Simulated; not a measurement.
A hypothetical phase is included: elements placed on a structure type, which no database files for this compound.

By PBEsol, the system below comes out a metal.

## Open channels of Ru (Pm-3m, simple cubic, 1 atom a cell, 15.4 Å³ an atom, -3 GPa at this level) against energy

Method: PBEsol (plane waves, PAW).

Direction: normal of (111); mesh across the current 30×30; rigid bands, no spin-orbit coupling.

| E − E_F (eV) | G/A (10¹⁵ S/m²) |
|---|---|
| -1.5 | 2.5 |
| -1.3 | 2.5 |
| -1.1 | 2.4 |
| -0.9 | 2.4 |
| -0.7 | 2.1 |
| -0.5 | 1.9 |
| -0.3 | 1.7 |
| -0.1 | ? |
| 0.1 | 2.3 |
| 0.3 | 2.7 |
| 0.5 | 2.7 |
| 0.7 | 2.6 |
| 0.9 | 2.6 |
| 1.1 | 2.4 |
| 1.3 | 2.3 |
| 1.5 | 2.1 |

Fill in the missing entries.


- -0.1, G/A (10¹⁵ S/m²): 1.6
